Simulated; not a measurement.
**O on the 1x1 (0001) surface of hexagonal La2O3 (cut with top plane O), one in a 2x2 cell, started at the site 'top O'**

Host crystal: hexagonal La2O3, with a band gap (PBE, scalar-relativistic without spin-orbit coupling).

The numbers are results of PBE (plane waves to 420 eV, PAW), not measurements.

Slab: 41 atoms, 10.5 Å thick at the start under the adsorbate (thin: gaps and levels are the slab's own); k 3x3x1, smearing 0.01 eV, dipole-corrected; 20 atoms held, the rest relaxed; symmetry of the start imposed; spin-polarised, no spin-orbit, no U, no dispersion correction. The starting moment vanished. At the end it is bonded to 3 La + O. In PBE it is, or lies within 0.03 eV of, the lowest of the starts that converged.

```json
{
  "energy of the end state, in which the adsorbate paired with a surface O atom, against ½ O2(g)": "0.13 eV",
  "gap_of_the_slab_on_its_k_mesh": "3.74 eV",
  "highest_filled_level_below_the_top_vacuum_level": "5.53 eV",
  "change_of_the_step_from_the_bottom_to_the_top_vacuum_level_against_the_clean_slab": "0.11 eV",
  "energy_released_by_relaxation": "1.45 eV",
  "height of the binding atom over the mean of the host atoms within 0.3 Å of the top one": "0.297 Å",
  "magnetic_moment_of_the_cell": "0.00 μB",
  "largest_move_of_a_host_atom": "1.03 Å",
  "caution": "the largest move is that of the surface O that sinks beneath the adsorbate as the two pair (O–O 1.48 Å), so the energy includes this local rearrangement",
  "cost": "very roughly 40 core-minutes"
}
```

A negative adsorption energy means that the adsorbate is more stable on the surface than in its reference.
